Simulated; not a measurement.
Consider this model of amorphous Si₂₄N₃₂.

```
N4Si3
1.0
    8.47126     0.00000     0.00000
    0.00000     8.47126     0.00000
    0.00000     0.00000     8.47126
Si N
24 32
Cartesian
  4.67801   1.69259   6.97883
  4.00249   6.63339   8.18261
  7.72268   3.59568   4.58611
  4.34369   1.05494   0.75309
  4.55596   3.20707   4.77229
  3.37406   0.33317   4.83941
  3.48488   4.57624   6.52687
  3.86444   4.01279   1.86106
  4.68924   6.08541   3.97137
  6.14142   1.99322   2.77000
  2.51048   7.76192   2.26897
  1.61619   6.83291   6.04693
  8.16094   3.79154   1.54569
  5.73507   5.45175   0.83389
  0.49916   1.06086   5.85208
  7.41738   0.67356   7.88081
  1.76988   2.55556   7.91232
  6.80001   5.99802   6.44918
  1.85963   2.32250   3.49995
  0.09621   6.54567   0.64339
  0.52967   4.53007   7.17030
  1.28097   5.27109   3.25455
  8.18355   0.64488   2.18984
  6.29958   8.33605   4.94965
  1.47354   0.77646   2.55246
  5.01206   5.28907   2.44595
  1.98006   3.73563   6.63045
  4.63729   2.32120   1.92373
  7.51407   2.20681   1.71818
  7.56328   4.41282   6.14809
  2.32966   3.85773   2.70048
  1.24557   5.94433   4.74051
  0.89099   3.80659   0.32161
  6.13888   2.99943   4.13260
  3.93931   4.81467   4.80734
  8.28154   4.39410   3.15856
  3.71426   7.87125   0.94894
  5.76020   1.09809   8.18507
  7.49606   0.16092   6.14469
  1.36744   6.47010   1.89332
  7.94027   8.13105   0.76569
  6.08224   6.61266   4.95192
  7.39658   5.20741   0.87172
  4.10262   4.80867   0.25668
  4.84532   0.49751   5.70732
  4.72580   3.28062   6.47158
  6.74753   0.41658   3.31518
  3.25803   1.70799   8.06735
  1.87509   0.04340   5.68768
  5.73689   6.46815   7.81042
  3.61987   7.53072   3.65261
  0.39793   1.60171   7.48932
  3.05615   6.30738   6.85143
  3.31231   1.98272   4.32664
  0.32617   6.31993   7.32159
  0.45429   2.29364   4.61970
```

Methods: PBE, scalar-relativistic without spin-orbit coupling; r2SCAN, scalar-relativistic without spin-orbit coupling; HSE06, scalar-relativistic without spin-orbit coupling. Neutral PBE cell, which sets geometry, pressure and energy: sampling: a 2×2×2 Γ-centred mesh; Fermi-Dirac width 0.02 eV; no spin polarisation. Exact exchange is cut at the faces of this 8 Å cell, which leaves hybrid gaps a finite-size error.

The cell was made by melting and quenching with the CHGNet potential and then relaxed with DFT. N atoms were pushed apart under 1.9 Å during the dynamics, to hinder bonds among them. The hot cell started wider than the set density and was brought back towards it in steps. It is the lowest in DFT energy of 2 quenches. It is a model cell: composition and starting density were chosen by hand, and all elements were melted together. No dispersion term was used. A short ab initio anneal came between quench and relaxation. Cooling ran many orders faster than in experiment, which tends to leave more defects and strain. One small periodic cell is one sample of the glass; other quenches scatter about these values. The volume was free in the relaxation, at fixed shape.

Problem. Give the pressure, the energy against reference phases and the spacing of the highest filled and lowest empty levels.

Solution. 
The pressure on a 2×2×2 Γ-centred mesh comes out as 0.04 GPa. The largest force and stress component on that mesh (the relaxation ran on one k-point at (1/4, 1/4, 1/4)) comes out as 0.03 eV/Å and 4.3 GPa, the energy relative to beta Si3N4 (lowest mix at this level among the phases computed, not always the ambient ones) comes out as 0.335 eV/atom and the level gap on a 2×2×2 Γ-centred mesh (PBE) is 2.53 eV. The level gap at the zone centre (PBE) is 2.59 eV. The level gap at the zone centre (r2SCAN) comes out as 3.04 eV and the level gap at the zone centre (HSE06) comes out as 3.95 eV. The distance between the nearest levels spread over more than a fifth of the atoms or a third of the atoms of their main element (six at least) (PBE, zone centre) is 2.85 eV.

Problem. At PBE and the zone centre, how localised are the states just below and above the Fermi level (participation number: the atoms over which a state spreads)?

Solution. The highest filled state is spread over 3.8 atoms' worth, largest on N32, with weights by element (charge in smoothed Voronoi cells) N 0.88, Si 0.12. The lowest empty state is spread over 28.9 atoms' worth, largest on Si18, with weights by element (charge in smoothed Voronoi cells) N 0.51, Si 0.49.

At PBE the levels at the filled edge of the gap are localised (band-tail or defect states), and the nearest spread-out levels lie 2.9 eV apart at the zone centre.

Neighbours within Si-Si 2.60 Å, Si-N 2.06 Å, N-N 1.70 Å count as bonded. Two cations that share two anions don't count as bonded, nor two that share one unless they lie closer than Si-Si 2.38 Å.

Added carriers, by the program with PBE, scalar-relativistic without spin-orbit coupling on one k-point at (1/4, 1/4, 1/4). Charged cells keep the cell fixed and stand in a uniform background, with no image correction, at a width of 0.01 eV; where the count is odd the moment is locked at 1 μB, unless the neutral cell bore moments. Each starts from the undistorted neutral geometry alone. PBE's self-interaction favours spread-out carriers, so it can miss traps that a hybrid finds.

Problem. What happens at PBE when the cell takes an extra electron and the atoms relax?

Solution. Relaxation lowers the charged cell by 0.56 eV. The largest moves are N55 0.41 Å, N53 0.21 Å, N42 0.12 Å, Si18 0.10 Å. The level that holds the added charge spreads over 5.4 atoms' worth, most on Si18 (weight 0.40): a localised (trapped) carrier, which neighbours of that atom can share. No bond crosses its cut-off with a change of over 0.15 Å. Made neutral again at that geometry, the cell lies +0.66 eV from the neutral start.

Problem. What happens at PBE when the cell takes a hole and the atoms relax?

Solution. Relaxation lowers the charged cell by 0.27 eV. The largest moves are N32 0.27 Å, Si7 0.10 Å, Si22 0.09 Å, N35 0.09 Å. The level that was emptied spreads over 4.1 atoms' worth, most on N32 (weight 0.41): a localised (trapped) carrier, which neighbours of that atom can share. No bond crosses its cut-off with a change of over 0.15 Å. Made neutral again at that geometry, the cell lies +0.55 eV from the neutral start.

A PBE run started with 1 μB on atoms that lack a bond or may hold spare charge lost its moments; other starts weren't tried.
